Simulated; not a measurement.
Structures of equal composition on the (100) surface of rock-salt TaC: Ru on all Ta sites of the second plane; Ru on all Ta sites of the top plane. The slabs share one bottom face, and each structure is named by its start. These are constructed structures in small cells; real faces may alloy, dewet or reconstruct in larger ones, and not all known structures of the face are among them. Slabs of 12 atoms per 1x1 cell (six planes), Fermi-Dirac smearing of 0.1 eV. Bottom of the slabs: a bare face, its two planes held. Relaxed from the named starts with such symmetry as they have, on meshes of like density; energies extrapolated to zero smearing; no spin-orbit coupling, no U. Spin-polarised runs, if any, are marked in brackets, and their order is one that fits the cell; the others ran without spin.

Host crystal: rock-salt TaC, a metal or without a clear band gap (PBE).

Method: PBE (plane waves to 420 eV, PAW).

### Question
Order them by energy per 1x1 cell (lowest first) at the level PBE.

### Answer
Ru on all Ta sites of the second plane (0.000 eV), Ru on all Ta sites of the top plane (0.841 eV)
